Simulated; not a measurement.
## The (10-10) surface of ferroelectric LiNbO3 in its 1x1 cell (cut with top plane 2 Li + 2 Nb + 4 O, bottom plane 2 Li + 2 Nb + 2 O), relaxed from an ideal cut (the real face may reconstruct), with unlike faces, outermost plane spacing 0.13 Å in the ideal cut (in the relaxation 2 Li–O bonds formed; 8 Li–O bonds broke)

These are PBE (plane waves to 420 eV, PAW) values and carry that method's errors.

Model: 80-atom slab, Li16Nb16O48, 10.9 Å thick at the start, 5x2x1 mesh, Fermi-Dirac 0.025 eV, dipole correction, all atoms relaxed; start symmetry kept, larger cells not searched; no spin, no spin-orbit, no U.

| Item | Result |
|---|---|
| surface energy (mean of two unlike faces) | 0.80 J/m² |
| surface energy before relaxation (mean of two unlike faces) | 2.58 J/m² |
| energy released by relaxation | 16.17 eV |
| cost | roughly 4 core-hours |
